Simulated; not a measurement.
Consider CsSnI3 in the cubic perovskite structure (space group Pm-3m, No. 221; a = 6.2713 Å). Axes: x, y, z lie along the cube axes.

Level of theory: PBE, PAW, cutoff 420 eV, spin-orbit coupling left out.

For the base:

The band gap comes out as 0.45 eV and the hole mass is 0.048 mₑ (at R).

One thing is altered: a pure shear with ε_xy = ε_yx = 0.0067; the atoms relax in the strained cell.

Q: Estimate the effect on the stress.

A: The stress (xx, yy, zz, yz, xz, xy; compression positive) is (0.11, 0.11, 0.11, 0.00, 0.00, -0.06) GPa.

Q: Predict the new band gap.

A: The band gap drops by 0.01 eV to 0.44 eV.

Q: Predict the new hole mass.

A: The hole mass remains 0.048 mₑ (at R).

Spin-orbit coupling, missing from the scalar runs, can matter with I. Masses are band curvatures over ±0.01 Å⁻¹ around the edge. Whether these cells are dynamically stable was not tested. Many cubic perovskites are stable only at high temperature; tilts and polar distortions were not tested.
